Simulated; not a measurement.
Base system: HfO₂ (space group P4_2/nmc, No. 137; a = 3.5671 Å, c = 5.1660 Å).

The change: full substitution Hf → Zr; the structure is relaxed again.

Levels (PAW): PBEsol (420 eV, no spin-orbit coupling); r2SCAN (500 eV, no SOC).

The geometry is relaxed with PBEsol.

| Item | Result |
|---|---|
| PBEsol lowest conduction level above the VBM at special points | Γ 4.00 eV; X 4.42 eV; R 4.54 eV; Z 4.58 eV |
| PBEsol smallest direct gap | 4.12 eV |
| PBEsol pressure | 0.0 kbar |

Task: Predict the lowest conduction level above the VBM at special points, smallest direct gap and pressure from r2SCAN.

Result: The lowest conduction level above the VBM at special points becomes Γ 4.61 eV; X 5.00 eV; R 5.12 eV; Z 5.18 eV (PBEsol: Γ 4.00 eV; X 4.42 eV; R 4.54 eV; Z 4.58 eV); the smallest direct gap rises by 0.61 eV to 4.73 eV; the pressure goes from zero to 35.8 kbar.

Single points use the geometry relaxed with PBEsol. Their cutoffs differ, which shifts pressures a little. No phonon test of stability was made. This is not the structure that ZrO2 has at room temperature and ambient pressure. This is not the structure that HfO2 has at room temperature and ambient pressure.
